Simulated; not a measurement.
Start from YN in the rock salt structure (space group Fm-3m, No. 225).

```yaml
crystal:
  lattice:
    - [0.00000, 2.42806, 2.42806]
    - [2.42806, 0.00000, 2.42806]
    - [2.42806, 2.42806, 0.00000]
  atoms:
    - { symbol: Y, position: [0.50000, 0.50000, 0.50000] }
    - { symbol: N, position: [0.00000, 0.00000, 0.00000] }
```

Cartesian axes are those of the cell as printed.

All numbers come from PBEsol (plane waves to 420 eV, PAW, scalar-relativistic without spin-orbit coupling).

Strains are applied to the cell and any free atomic positions relax.

One change was made to it. Results:

| quantity | base | after |
|---|---|---|
| band gap | 0.08 eV | zero |
| energy relative to the base (free energy F) | 0 meV/atom | +29 meV/atom |
| pressure (mean of the normal stresses, compression positive) | 0.0 GPa | 0.0 GPa |

Problem. Name the change that was made.
A. tensor shear ε_xy = +3.59 %
B. isotropic strain +3.85 %
C. tensor shear ε_yz = −2.96 %
D. isotropic strain +1.90 %
E. isotropic strain −0.76 %

Solution. A, tensor shear ε_xy = +3.59 %. For comparison, the energy relative to the base in the other runs: isotropic strain −0.76 % gives +4.1 meV/atom; tensor shear ε_yz = −2.96 % gives +20 meV/atom; isotropic strain +3.85 % gives +90 meV/atom; isotropic strain +1.90 % gives +23 meV/atom.

The mesh was chosen for an insulator and is coarse for the gapless case. No phonon test of stability was made. The base started in Pnma and relaxed to Fm-3m at this level. The final runs are not spin-polarised. Gaps under 0.05 eV, about the width of the smearing, are given as zero. The zero or small gap of YN can change with the level of theory.

The program is a first-principles code.
